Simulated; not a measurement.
Take Rh in the fcc (Cu type) structure (space group Fm-3m, No. 225) as the base.

```
Rh
1.0
    0.00000     1.91502     1.91502
    1.91502     0.00000     1.91502
    1.91502     1.91502     0.00000
Rh
1
Cartesian
  0.00000   0.00000   0.00000
```

Cartesian axes are those of the cell as printed.

All numbers come from PBE, no SOC.

Strains are applied to the cell and any free atomic positions relax; under biaxial strain the out-of-plane vector relaxes too.

One change was made to it. Results:

The energy rises by 0.4 meV/atom; the shortest interatomic distance drops by 0.0097 Å to 2.699 Å; the pressure (mean of the normal stresses, compression positive) stays 0.0 GPa.

What was done to the base?
A. biaxial strain −2.85 %, plane normal [001], relaxed out of plane
B. tensor shear ε_xy = +0.86 %
C. biaxial strain −2.06 %, plane normal [001], relaxed out of plane
D. tensor shear ε_yz = +0.36 %
E. tensor shear ε_xz = +2.00 %

D, tensor shear ε_yz = +0.36 %. For comparison, the energy relative to the base in the other runs: tensor shear ε_xy = +0.86 % gives +2.4 meV/atom; biaxial strain −2.06 %, plane normal [001], relaxed out of plane gives +18 meV/atom; biaxial strain −2.85 %, plane normal [001], relaxed out of plane gives +35 meV/atom; tensor shear ε_xz = +2.00 % gives +13 meV/atom.

Without a gap, meshes like the base's 21×21×21 leave anisotropic stresses uncertain by several tenths of a GPa, and small strain energies with them. Stability against distortions was not tested. The final runs are not spin-polarised.
